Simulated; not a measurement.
# A computed series for SnTe: response to strain

Consider SnTe in the rock salt structure (space group Fm-3m, No. 225; a = 6.371 Å). Axes: x, y, z lie along the cube axes.

Strains are applied to the cell, with the other cell strains held at zero in the uniaxial cases. Symmetry holds the atoms on their rock salt sites, so off-centre (ferroelectric) displacements, which expansion favours, are left out.

All numbers come from r2SCAN (PAW; 500 eV plane waves; without spin-orbit coupling), earlier PAW set.

Candidates:
(a) uniaxial strain ε_zz = +2.01 %
(b) isotropic strain +5.32 %
(c) uniaxial strain ε_zz = +2.79 %

Notes on the quantities. energy relative to the base: free energy F.

Problem. Order them by energy relative to the base, lowest first.

Solution. (a) uniaxial strain ε_zz = +2.01 % (+4.7 meV/atom), (c) uniaxial strain ε_zz = +2.79 % (+8.8 meV/atom), (b) isotropic strain +5.32 % (+95 meV/atom)

No phonon test of stability was made.
